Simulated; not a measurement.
## (SrTiO3)8/(SrZrO3)1 cubic perovskite (001) superlattice on SrTiO3 (SrZrO3 held in this type, which need not be the stable form; untilted and non-polar, as the cell's symmetry holds it, where a distortion can lie lower)

A (001) superlattice of 8 unit cells of SrTiO3 and 1 of SrZrO3 (both in the cubic perovskite type), in-plane lattice that of SrTiO3; the cell holds Sr9O27Ti8Zr1 (SrZrO3 held in this type, which need not be the stable form; untilted and non-polar, as the cell's symmetry holds it, where a distortion can lie lower).

Level of theory: PBE (plane waves to 420 eV, PAW). Scalar-relativistic, without spin–orbit coupling; the runs are not spin-polarised; PBE gaps are too small against experiment. Its k-point mesh 6×6×1, Fermi–Dirac width 0.01 eV.

The period comes out as 35.80 Å and the in-plane lattice vector comes out as 3.936 Å. The strain of bulk SrZrO3 held on this lattice, in plane and along the normal is -5.65 %, then +3.19 %. The PBE gap of the superlattice over the mesh and listed points off it is 1.81 eV.

```xyz
45
Lattice="3.9365 0.0000 0.0000 0.0000 3.9365 0.0000 0.0000 0.0000 35.7988" Properties=species:S:1:pos:R:3 pbc="T T T"
Sr     0.0000     0.0000     0.0217
O      1.9682     1.9682    -0.0053
Ti     1.9682     1.9682     1.9483
O      1.9682     0.0000     1.9534
O      0.0000     1.9682     1.9534
Sr     0.0000     0.0000     3.9376
O      1.9682     1.9682     3.9279
Ti     1.9682     1.9682     5.8937
O      1.9682     0.0000     5.8952
O      0.0000     1.9682     5.8952
Sr     0.0000     0.0000     7.8664
O      1.9682     1.9682     7.8643
Ti     1.9682     1.9682     9.8320
O      1.9682     0.0000     9.8323
O      0.0000     1.9682     9.8323
Sr     0.0000     0.0000    11.8010
O      1.9682     1.9682    11.8006
Ti     1.9682     1.9682    13.7688
O      1.9682     0.0000    13.7688
O      0.0000     1.9682    13.7688
Sr     0.0000     0.0000    15.7371
O      1.9682     1.9682    15.7371
Ti     1.9682     1.9682    17.7053
O      1.9682     0.0000    17.7053
O      0.0000     1.9682    17.7053
Sr     0.0000     0.0000    19.6731
O      1.9682     1.9682    19.6735
Ti     1.9682     1.9682    21.6422
O      1.9682     0.0000    21.6418
O      0.0000     1.9682    21.6418
Sr     0.0000     0.0000    23.6077
O      1.9682     1.9682    23.6098
Ti     1.9682     1.9682    25.5805
O      1.9682     0.0000    25.5789
O      0.0000     1.9682    25.5789
Sr     0.0000     0.0000    27.5365
O      1.9682     1.9682    27.5462
Ti     1.9682     1.9682    29.5258
O      1.9682     0.0000    29.5207
O      0.0000     1.9682    29.5207
Sr     0.0000     0.0000    31.4525
O      1.9682     1.9682    31.4794
Zr     1.9682     1.9682    33.6365
O      1.9682     0.0000    33.6365
O      0.0000     1.9682    33.6365
```
